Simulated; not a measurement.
**A computed series for CaBi2: stacking variants**

The parent structure is CaBi₂ (space group Cmcm, No. 63; a cell from a computed database, its experimental status unchecked).

```
CELL_PARAMETERS angstrom
      2.36821    -8.57747     0.00000
      2.36821     8.57747     0.00000
      0.00000     0.00000     4.51322
ATOMIC_POSITIONS crystal
  Ca 0.89915 0.10085 0.25000
  Ca 0.10085 0.89915 0.75000
  Bi 0.56409 0.43591 0.25000
  Bi 0.43591 0.56409 0.75000
  Bi 0.25711 0.74289 0.25000
  Bi 0.74289 0.25711 0.75000
```

The stacked cells are hypothetical and hold one Ca and one Bi atom each: their composition is CaBi, not CaBi₂, so their densities differ from the parent's through composition as well as structure. Each stacking is fully relaxed, and shifts in brackets are in units of the in-plane vectors.

Computed with DFT with r2SCAN+rVV10, PAW potentials and a 500 eV plane-wave cutoff, spin-orbit coupling left out.

| case | space group | density | shortest interatomic distance |
|---|---|---|---|
| base | Cmcm (No. 63) | 8.30 g/cm³ | 3.151 Å |
| one layer a cell, next layer not shifted, start Pmm2 | Pmmm (No. 47) | 6.86 g/cm³ | 3.413 Å |
| one layer a cell, next layer shifted by [0, 1/2], start Amm2 | P4/mmm (No. 123) | 6.85 g/cm³ | 3.414 Å |
| one layer a cell, next layer shifted by [1/2, 1/2], start Imm2 | Immm (No. 71) | 6.44 g/cm³ | 3.257 Å |
| one layer a cell, next layer shifted by [1/2, 0], start Amm2 | P4/mmm (No. 123) | 6.85 g/cm³ | 3.413 Å |

Whether these cells are dynamically stable was not tested.
